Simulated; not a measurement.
Input:

```
CELL_PARAMETERS angstrom
      3.50947     0.00000     0.00000
     -1.75473     3.03929     0.00000
      0.00000     0.00000     5.74872
ATOMIC_POSITIONS crystal
  In 0.66667 0.33333 0.50210
  In 0.33333 0.66667 0.00210
  N  0.66667 0.33333 0.87790
  N  0.33333 0.66667 0.37790
```

Level of theory: PBEsol, rigid bands (plane waves, PAW, scalar-relativistic). Condition of this run: biaxial stress xx = yy = 2 GPa (compression positive) (the target of the relaxation). Geometry: cell and atoms relaxed with PBEsol, then loaded as said.

Problem. Is this a good metal at this level?

Solution. No. No gap shows, but r2SCAN opens one on the same cell, so the missing gap may be the functional's error (that test had no spin-orbit coupling). N(E_F) = 0.0080 states/eV a cell at 300 K and the Drude plasma energy along the best axis is 0.22 eV, far below that of a simple or noble metal (several eV or more).

Spin-orbit coupling is left out; it can open or close a small gap.
